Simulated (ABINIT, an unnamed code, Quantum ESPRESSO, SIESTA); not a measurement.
**One structure in several programs: CaF2 (Fm-3m, 3 atoms in the cell)**

Self-consistent single point.

```
CELL_PARAMETERS angstrom
      0.00000     2.76522     2.76522
      2.76522     0.00000     2.76522
      2.76522     2.76522     0.00000
ATOMIC_POSITIONS crystal
  Ca 0.00000 0.00000 0.00000
  F  0.25000 0.25000 0.25000
  F  0.75000 0.75000 0.75000
```

Shared settings, as the unnamed code writes them: kpoints.mp_grid.grid = 1 1 1; scf.occupations.method = fermi_dirac; scf.occupations.width = 0.01 eV. Potentials and cutoffs stand in the table.

```csv
code,model,pressure (GPa),cutoff
ABINIT,"PBE, norm-conserving pseudopotentials (PseudoDojo nc-sr-05 PBE standard)",-7.96,1143 eV
unnamed code,"PBE, default PAW files",-7.95,default
Quantum ESPRESSO,"PBE, PSlibrary ultrasoft (PBE) pseudopotentials",-8.25,55 Ry
SIESTA,"GGA PBE, numerical atomic orbitals DZP, PseudoDojo PBE standard norm-conserving potentials (rewritten from UPF to PSML)",-20.14,grid 400 Ry
```

The spread over the programs that give each value: pressure within 12.19 GPa.

SIESTA uses small atom-centred bases, whose incompleteness enters pressures, forces and empty levels differently from a plane-wave cutoff. The unnamed code's pressure is given at a fixed set of plane waves, as the other plane-wave codes print theirs; with its correction for the finite basis it is -7.65 GPa (the shift of 0.30 GPa shows how far the cutoff is from converged). In the pressure, SIESTA (by 12.18) lies more than 1 GPa from the median of the plane-wave programs. Its basis alone doesn't explain this: with the same basis on the 8 8 8 mesh it lies within 1 GPa of them. The outlier appears only with the single k-point (Γ) in this small cell, and isn't a measure of SIESTA's usual accuracy.

On the base mesh (8 8 8) the same programs gave: the unnamed code pressure -1.35 GPa, gap on the mesh 7.080 eV; Quantum ESPRESSO pressure -1.33 GPa; ABINIT pressure -1.08 GPa; SIESTA pressure -0.40 GPa.

The values differ from the base mesh's, so the mesh still matters here: the table compares the programs at equal settings.

The starting cell has typed, rounded lattice constants, without a prior relaxation at this level. Its lattice was rescaled by a random factor within 2.5 % of one.

Left out of this page: GPAW, Elk and FLEUR (not drawn, or without a comparable value); CP2K (on another mesh).

Keys are those of the unnamed code.
